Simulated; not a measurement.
A set of cells, compared by their band gap.

Cell A: GaAs (zinc blende, F-43m), 2 atoms in the cell, k-point mesh 10×10×10 on the run's own vectors.
```yaml
crystal:
  lattice:
    - [0.00000, 2.87304, 2.87304]
    - [2.87304, 0.00000, 2.87304]
    - [2.87304, 2.87304, 0.00000]
  atoms:
    - { symbol: Ga, position: [0.00000, 0.00000, 0.00000] }
    - { symbol: As, position: [0.75000, 0.75000, 0.75000] }
```

Cell B: GaAs (rock salt, Fm-3m), 2 atoms in the cell; this is a structure built by hand that this text hasn't matched to a measured one, k-point mesh 12×12×12 on the run's own vectors.
```
CELL_PARAMETERS angstrom
      0.00000     2.69670     2.69670
      2.69670     0.00000     2.69670
      2.69670     2.69670     0.00000
ATOMIC_POSITIONS crystal
  Ga 0.00000 0.00000 0.00000
  As 0.50000 0.50000 0.50000
```

Cell C: CdTe (zinc blende, F-43m), 2 atoms in the cell, k-point mesh 10×10×10 on the run's own vectors.
```xyz
2
Lattice="0.0000 3.3094 3.3094 3.3094 0.0000 3.3094 3.3094 3.3094 0.0000" Properties=species:S:1:pos:R:3 pbc="T T T"
Cd     0.0000     0.0000     0.0000
Te     1.6547     1.6547     1.6547
```

Cell D: CdTe (rock salt, Fm-3m), 2 atoms in the cell; this is a structure built by hand that this text hasn't matched to a measured one, k-point mesh 10×10×10 on the run's own vectors.
```
CELL_PARAMETERS angstrom
      0.00000     3.06284     3.06284
      3.06284     0.00000     3.06284
      3.06284     3.06284     0.00000
ATOMIC_POSITIONS crystal
  Cd 0.00000 0.00000 0.00000
  Te 0.50000 0.50000 0.50000
```

Computed with an electronic-structure code (plane waves, PAW), its PAW set soft_1, cutoff 500 eV. The structures are at rest with PBE; other levels are single points on them. Neutral cells; Fermi-Dirac smearing of at most 0.05 eV in the solids, energies taken to zero width. The lattices are those relaxed with PBE, so at other levels the solids can be strained. Spin-orbit coupling is left out. A dispersion term ran beside these levels; it doesn't touch the electrons. Gaps are highest filled to lowest empty Kohn-Sham level on the run's k-point mesh, states of defects and surfaces included; edges off the mesh make the true gap smaller, and under 0.08 eV counts as none; a gap is called direct where the least direct separation is within 0.02 eV of it.

Task: What does r2SCAN give for the band gap of each cell (eV)?

Result: 
```tsv
system	r2SCAN
A	0.63 (direct)
B	none
C	1.07 (direct)
D	none
```

With r2SCAN the value is lowest for B and D and highest for C.

The program is an electronic-structure code.
